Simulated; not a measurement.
The parent structure is SrZrO3 (space group P4mm, No. 99; a = 4.1112 Å, c = 4.1920 Å; a cell from a computed database, its experimental status unchecked).

The change: a hydrostatic pressure of 7.5 GPa.

Levels (PAW): PBEsol (420 eV, no spin-orbit coupling); PBEsol+SOC (420 eV, noncollinear with spin-orbit coupling).

The geometry is relaxed with PBEsol.

- PBEsol band gap = 3.44 eV
- PBEsol electron mass = 2.5 mₑ along c, 0.39 mₑ across (at Γ)
- PBEsol smallest direct gap = 3.65 eV

With PBEsol+SOC at the same geometry, the band gap stays essentially unchanged (3.44 eV against 3.43 eV); the electron mass changes from 2.5 mₑ along c, 0.39 mₑ across (at Γ) to 2.4 mₑ along c, 0.40 mₑ across (at Γ); the smallest direct gap falls by 0.014 eV (3.65 eV → 3.63 eV).

Single points use the geometry relaxed with PBEsol. The spin-orbit shifts are approximate. Load acts through the strain it causes; cell and atoms are relaxed under it. Masses are band curvatures over ±0.01 Å⁻¹ around the edge. Stability against distortions was not tested. No other phases were tried under pressure.
